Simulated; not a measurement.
Take HgO in the zinc blende structure (space group F-43m, No. 216; a = 5.196 Å; a hypothetical phase, not in the database extracts checked) as the base. Axes: x, y, z lie along the cube axes.

Computed with PBEsol (PAW, without spin-orbit coupling), earlier PAW set.

Base values:

The band gap comes out as zero.

The change: a free-standing slab of 2 layers (4 atoms, 2 a layer) is cut normal to [110], with 15 Å of vacuum and the in-plane cell held at bulk. The atoms are then relaxed, which rebuilds the slab: each atom ends with two near neighbours at 1.96 Å, against four at 2.25 Å in the bulk.

What does the calculation give for the band gap after the change?

The band gap goes from zero to 1.77 eV.

How does this affect the gap character?

The gap character amounts to indirect, k = (0.462, 0.222, 0) in the run's primitive reciprocal basis → Γ.

Estimate the effect on the excess energy per area of both faces.

The excess energy per area of both faces (slab less bulk energy over the cell's area: twice a surface energy) amounts to 0.67 J/m² (uncertain by up to 0.03 J/m²).

The excess energy carries the mismatch between the slab's and the bulk's meshes. Spin-orbit coupling, missing from the scalar runs, can matter with Hg. Whether these cells are dynamically stable was not tested. All final runs are without spin polarisation. The zero or small gap of HgO can change with the level of theory. k-point labels follow each cell's own Brillouin zone.
